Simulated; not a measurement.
**Response to strain in Ce**

Base system: Ce in the fcc (Cu type) structure (space group Fm-3m, No. 225; a = 4.7508 Å; relaxed with 0.1 eV smearing). Axes: x, y, z lie along the cube axes.

Strains are applied to the cell and any free atomic positions relax; under biaxial strain the out-of-plane vector relaxes too.

Computed with PBE, spin-orbit coupling left out, earlier PAW set.

Notes on the quantities. energy relative to the base: free energy F; pressure: mean of the normal stresses, compression positive.

```csv
variant,energy relative to the base,pressure,space group,shortest interatomic distance
base,0 meV/atom,0.0 GPa,Fm-3m (No. 225),335.9 pm
"biaxial strain −0.62 %, plane normal [001], relaxed out of plane",+0.4 meV/atom,0.2 GPa,I4/mmm (No. 139),333.8 pm
"biaxial strain +2.05 %, plane normal [001], relaxed out of plane",+4.5 meV/atom,-0.9 GPa,I4/mmm (No. 139),337.1 pm
"biaxial strain −3.67 %, plane normal [111], relaxed out of plane",+25 meV/atom,2.9 GPa,R-3m (No. 166),323.6 pm
isotropic strain −4.66 %,+68 meV/atom,7.0 GPa,Fm-3m (No. 225),320.3 pm
isotropic strain −1.95 %,+11 meV/atom,2.4 GPa,Fm-3m (No. 225),329.4 pm
isotropic strain −0.61 %,+1.0 meV/atom,0.7 GPa,Fm-3m (No. 225),333.9 pm
isotropic strain +0.86 %,+1.9 meV/atom,-0.9 GPa,Fm-3m (No. 225),338.8 pm
uniaxial strain ε_yy = +1.17 %,+0.6 meV/atom,-0.4 GPa,I4/mmm (No. 139),335.9 pm
tensor shear ε_yz = +3.89 %,+24 meV/atom,0.3 GPa,Immm (No. 71),322.9 pm
```

Open 4f shells without U are poorly described, and the f state was not checked. No phonon test of stability was made. Seeded moments were not kept for the base. The final runs are not spin-polarised.
